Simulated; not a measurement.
## SnO: response to strain

Consider SnO in the litharge type structure (space group P4/nmm, No. 129; a = 3.836 Å, c = 4.757 Å; layered, stacked along the Cartesian z axis). Axes: x, y, z lie along a, b, c of the conventional cell.

Strains are applied to the cell and any free atomic positions relax; under biaxial strain the out-of-plane vector relaxes too.

Calculations: PBE-D3(BJ), PAW, 420 eV (without spin-orbit coupling), earlier PAW set.

Notes on the quantities. pressure: mean of the normal stresses, compression positive.

| variant | shortest interatomic distance | pressure | band gap |
|---|---|---|---|
| base | 2.241 Å | 0.0 GPa | zero |
| biaxial strain +0.28 %, plane normal [001], relaxed out of plane | 2.243 Å | -0.3 GPa | zero |
| biaxial strain +2.70 %, plane normal [001], relaxed out of plane | 2.267 Å | -2.7 GPa | 0.40 eV |
| isotropic strain +3.43 % | 2.280 Å | -4.0 GPa | 0.74 eV |
| uniaxial strain ε_yy = +1.24 % | 2.243 Å | -0.8 GPa | 0.10 eV |
| uniaxial strain ε_zz = −5.98 % | 2.233 Å | 2.0 GPa | zero |

No phonon test of stability was made. All final runs are without spin polarisation. Gaps under 0.05 eV, about the width of the smearing, are given as zero. The zero or small gap of SnO can change with the level of theory.
